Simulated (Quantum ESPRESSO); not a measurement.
# A self-consistent single point of LaGe3Ru (I4mm, 5 atoms in the cell) with Quantum ESPRESSO

Method: PBEsol, GBRV 1.5 ultrasoft (PBESOL) pseudopotentials (plane waves; Quantum ESPRESSO).

Input as run:

```fortran
&CONTROL
  calculation = 'scf'
  prefix = 'run'
  outdir = './tmp/'
  pseudo_dir = './'
  tprnfor = .true.
  tstress = .true.
/
&SYSTEM
  ibrav = 0
  nat = 5
  ntyp = 3
  ecutwfc = 50
  ecutrho = 400
  occupations = 'smearing'
  smearing = 'marzari-vanderbilt'
  degauss = 0.019992
/
&ELECTRONS
  conv_thr = 1.0d-10
  mixing_beta = 0.7
/
ATOMIC_SPECIES
La   138.9055  la_pbesol_v1.uspp.F.UPF
Ge    72.6300  ge_pbesol_v1.4.uspp.F.UPF
Ru   101.0700  ru_pbesol_v1.2.uspp.F.UPF
ATOMIC_POSITIONS {angstrom}
La    0.00000000    0.00000000   10.12386586
Ge    0.00000000    0.00000000    4.30974105
Ge    2.21845500    0.00000000    2.62851413
Ge    0.00000000    2.21845500    2.62851413
Ru    0.00000000    0.00000000    6.68373892
K_POINTS {automatic}
6 6 6  1 1 1
CELL_PARAMETERS {bohr}
  -4.19227237     4.19227237     9.58099649
   4.19227237    -4.19227237     9.58099649
   4.19227237     4.19227237    -9.58099649
```

The program printed (abridged):

```
     Message from routine setup:
     using ibrav=0 with symmetry is DISCOURAGED, use correct ibrav instead
     G-vector sticks info
     --------------------
     sticks:   dense  smooth     PW     G-vecs:    dense   smooth      PW
     Sum        3609    1813    537                91025    32099    5303

     bravais-lattice index     =            0
     lattice parameter (alat)  =      11.2670  a.u.
     unit-cell volume          =     673.5497 (a.u.)^3
     number of atoms/cell      =            5
     number of atomic types    =            3
     number of electrons       =        69.00
     number of Kohn-Sham states=           42
     kinetic-energy cutoff     =      50.0000  Ry
     charge density cutoff     =     400.0000  Ry
     scf convergence threshold =      1.0E-10
     mixing beta               =       0.7000
     number of iterations used =            8  plain     mixing
     Exchange-correlation= SLA  PW   PSX  PSC
                           (   1   4  10   8   0   0   0)

     crystal axes: (cart. coord. in units of alat)
               a(1) = (  -0.372083   0.372083   0.850357 )
               a(2) = (   0.372083  -0.372083   0.850357 )
               a(3) = (   0.372083   0.372083  -0.850357 )

     reciprocal axes: (cart. coord. in units 2 pi/alat)
               b(1) = (  0.000000  1.343785  0.587988 )
               b(2) = (  1.343785  0.000000  0.587988 )
               b(3) = (  1.343785  1.343785  0.000000 )

     ./la_pbesol_v1.uspp.F.UPF
     Pseudo is Ultrasoft + core correction, Zval = 11.0
     Using radial grid of  995 points,  8 beta functions with:
     Q(r) pseudized with  8 coefficients,  rinner =    1.700   1.700   1.700
                                                       1.700   1.700   1.700
                                                       1.700

     ./ge_pbesol_v1.4.uspp.F.UPF
     Pseudo is Ultrasoft + core correction, Zval = 14.0
     Using radial grid of  873 points,  6 beta functions with:
     Q(r) pseudized with  8 coefficients,  rinner =    1.400   1.400   1.400
                                                       1.400   1.400

     ./ru_pbesol_v1.2.uspp.F.UPF
     Pseudo is Ultrasoft + core correction, Zval = 16.0
     Using radial grid of  967 points,  6 beta functions with:
     Q(r) pseudized with  8 coefficients,  rinner =    1.300   1.300   1.300
                                                       1.300   1.300

     atomic species   valence    mass     pseudopotential
     La               11.00   138.90550     La( 1.00)
     Ge               14.00    72.63000     Ge( 1.00)
     Ru               16.00   101.07000     Ru( 1.00)

      8 Sym. Ops. (no inversion) found

   Cartesian axes

     site n.     atom                  positions (alat units)
         1        La     tau(   1) = (   0.0000000   0.0000000   1.6979938  )
         2        Ge     tau(   2) = (   0.0000000   0.0000000   0.7228379  )
         3        Ge     tau(   3) = (   0.3720834   0.0000000   0.4408593  )
         4        Ge     tau(   4) = (   0.0000000   0.3720834   0.4408593  )
         5        Ru     tau(   5) = (   0.0000000   0.0000000   1.1210092  )

     number of k points=    28  Marzari-Vanderbilt smearing, width (Ry)=  0.0200
                       cart. coord. in units 2pi/alat
        k(    1) = (   0.2239641   0.2239641   0.0979980), wk =   0.0740741
        k(    2) = (   0.4479282   0.4479282   0.0979980), wk =   0.0740741
        k(    3) = (   0.6718923   0.6718923   0.0979980), wk =   0.0370370
   [... 25 lines left out ...]

     Dense  grid:    91025 G-vectors     FFT dimensions: (  72,  72,  72)

     Smooth grid:    32099 G-vectors     FFT dimensions: (  54,  54,  54)

     Initial potential from superposition of free atoms

     starting charge      67.9682, renormalised to      69.0000

     negative rho (up, down):  1.489E-01 0.000E+00

     Self-consistent Calculation

     iteration #  1     ecut=    50.00 Ry     beta= 0.70
     Davidson diagonalization with overlap
     ethr =  1.00E-02,  avg # of iterations =  2.0

     negative rho (up, down):  1.308E-01 0.000E+00

     total energy              =    -935.66723885 Ry
     estimated scf accuracy    <       1.09626988 Ry

     iteration #  2     ecut=    50.00 Ry     beta= 0.70
     Davidson diagonalization with overlap
     ethr =  1.59E-03,  avg # of iterations =  6.8

     negative rho (up, down):  1.198E-01 0.000E+00

     total energy              =    -934.63523303 Ry
     estimated scf accuracy    <      11.59772043 Ry

     iteration #  3     ecut=    50.00 Ry     beta= 0.70
     Davidson diagonalization with overlap
     ethr =  1.59E-03,  avg # of iterations =  7.1

     negative rho (up, down):  1.222E-01 0.000E+00

     total energy              =    -936.16944664 Ry
     estimated scf accuracy    <       0.76635201 Ry

   [... 10 blocks of this kind left out ...]

     iteration # 14     ecut=    50.00 Ry     beta= 0.70
     Davidson diagonalization with overlap
     ethr =  2.35E-12,  avg # of iterations =  2.0

     negative rho (up, down):  1.272E-01 0.000E+00

     total energy              =    -936.25232231 Ry
     estimated scf accuracy    <          3.8E-10 Ry

     iteration # 15     ecut=    50.00 Ry     beta= 0.70
     Davidson diagonalization with overlap
     ethr =  5.51E-13,  avg # of iterations =  4.8

     negative rho (up, down):  1.272E-01 0.000E+00

     End of self-consistent calculation

          k = 0.2240 0.2240 0.0980 (  4037 PWs)   bands (ev):

   -58.7387 -28.8236 -28.8207 -28.8206 -19.2203 -11.0161 -10.9985 -10.9976
   -10.9909 -10.9832 -10.9257 -10.9252 -10.9210 -10.9163 -10.9007 -10.8982
   -10.8789 -10.8652 -10.8610 -10.8568  -3.0070  -2.9285  -2.9074   2.3060
     5.8205   6.1740   8.8196   9.5044  10.4056  11.1335  11.5783  11.5875
    12.0462  12.5336  13.1365  13.5331  15.2022  15.4590  15.6209  15.6644
    15.7193  15.8658

          k = 0.4479 0.4479 0.0980 (  4011 PWs)   bands (ev):

   -58.7386 -28.8231 -28.8222 -28.8218 -19.2106 -11.0104 -11.0010 -10.9930
   -10.9819 -10.9712 -10.9448 -10.9390 -10.9115 -10.9101 -10.9014 -10.8973
   -10.8841 -10.8699 -10.8662 -10.8579  -3.0493  -3.0073  -2.9602   3.3892
     5.0485   5.7219   8.6920   9.7349  10.1151  10.4831  11.3614  11.7726
    11.9077  12.2795  12.6809  15.0381  15.2421  15.5189  15.6431  15.7081
    15.7862  15.8306

   [... 26 blocks of this kind left out ...]

     the Fermi energy is    13.2992 ev

!    total energy              =    -936.25232231 Ry
     estimated scf accuracy    <          4.6E-11 Ry
     smearing contrib. (-TS)   =       0.00032583 Ry
     internal energy E=F+TS    =    -936.25264814 Ry

     The total energy is F=E-TS. E is the sum of the following terms:
     one-electron contribution =    -464.32314660 Ry
     hartree contribution      =     290.77838431 Ry
     xc contribution           =    -247.79863034 Ry
     ewald contribution        =    -514.90925551 Ry

     convergence has been achieved in  15 iterations

     negative rho (up, down):  1.272E-01 0.000E+00

     Forces acting on atoms (cartesian axes, Ry/au):

     atom    1 type  1   force =     0.00000000    0.00000000    0.00097780
     atom    2 type  2   force =     0.00000000    0.00000000    0.00188534
     atom    3 type  2   force =     0.00000000    0.00000000   -0.00185196
     atom    4 type  2   force =     0.00000000    0.00000000   -0.00185196
     atom    5 type  3   force =     0.00000000    0.00000000    0.00084077

     Total force =     0.003475     Total SCF correction =     0.000010

     negative rho (up, down):  1.272E-01 0.000E+00
          total   stress  (Ry/bohr**3)                   (kbar)     P=      -28.19
  -0.00019703  -0.00000000  -0.00000000          -28.98       -0.00       -0.00
   0.00000000  -0.00019703   0.00000000            0.00      -28.98        0.00
  -0.00000000  -0.00000000  -0.00018075           -0.00       -0.00      -26.59

   JOB DONE.
```

The run converged in 15 iterations.

The starting cell comes from a database of computed structures (which also holds hypothetical and non-ambient phases and stackings), without a prior relaxation at this level. Spin polarisation is off.

Cost on one core of a shared machine: roughly 6 min.
